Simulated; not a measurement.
Start of a relaxation of a one-dimensional CaSe body, 8 atoms a period:

```yaml
crystal:
  lattice:
    - [14.00000, 0.00000, 0.00000]
    - [0.00000, 14.00000, 0.00000]
    - [0.00000, 0.00000, 5.72160]
  atoms:
    - { symbol: Ca, position: [0.39783, 0.39783, 0.00000] }
    - { symbol: Se, position: [0.39783, 0.39783, 0.50000] }
    - { symbol: Se, position: [0.39783, 0.60217, 0.00000] }
    - { symbol: Ca, position: [0.39783, 0.60217, 0.50000] }
    - { symbol: Se, position: [0.60217, 0.39783, 0.00000] }
    - { symbol: Ca, position: [0.60217, 0.39783, 0.50000] }
    - { symbol: Ca, position: [0.60217, 0.60217, 0.00000] }
    - { symbol: Se, position: [0.60217, 0.60217, 0.50000] }
```

Computed with PBE (plane waves to 420 eV, PAW). Mesh 1×1×54. No spin polarisation. One-dimensional cell, images about 11 Å apart. A hypothetical model. Values not marked SOC lack spin–orbit coupling. Fermi–Dirac width 0.02 eV. Atoms and the period are free.

Q: What does it relax into, and how much energy is released?

A: The free energy falls by 0.375 eV a period.

```yaml
crystal:
  lattice:
    - [14.00000, 0.00000, 0.00000]
    - [0.00000, 14.00000, 0.00000]
    - [0.00000, 0.00000, 5.64206]
  atoms:
    - { symbol: Ca, position: [0.40495, 0.40495, 0.00000] }
    - { symbol: Se, position: [0.38897, 0.38897, 0.50000] }
    - { symbol: Se, position: [0.38897, 0.61103, 0.00000] }
    - { symbol: Ca, position: [0.40495, 0.59505, 0.50000] }
    - { symbol: Se, position: [0.61103, 0.38897, 0.00000] }
    - { symbol: Ca, position: [0.59505, 0.40495, 0.50000] }
    - { symbol: Ca, position: [0.59505, 0.59505, 0.00000] }
    - { symbol: Se, position: [0.61103, 0.61103, 0.50000] }
```
